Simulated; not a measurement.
# SrTe, response to strain

Base system: SrTe in the rock salt structure (space group Fm-3m, No. 225; a = 6.719 Å). Axes: x, y, z lie along the cube axes.

Strains are applied to the cell and any free atomic positions relax.

Method: plane-wave PAW DFT at the PBE level (unnamed code 420 eV), no spin-orbit coupling.

Notes on the quantities. energy relative to the base: free energy F.

```csv
uniaxial strain ε_zz (%),energy relative to the base (meV/atom)
-3,9.0
-2.5,6.1
-2,3.8
-1.5,2.1
-1,0.9
-0.5,?
0,0.0
```

Question: Fit ΔE = Aε² + Bε³ (ε in %) to the rows shown and predict the withheld row.

Answer: Least squares on the printed values gives A = 0.856 and B = -0.048 meV/atom (largest residual 0.0 meV/atom); this predicts 0.2 meV/atom, and the run gives 0.2 meV/atom, in agreement.

Whether these cells are dynamically stable was not tested.
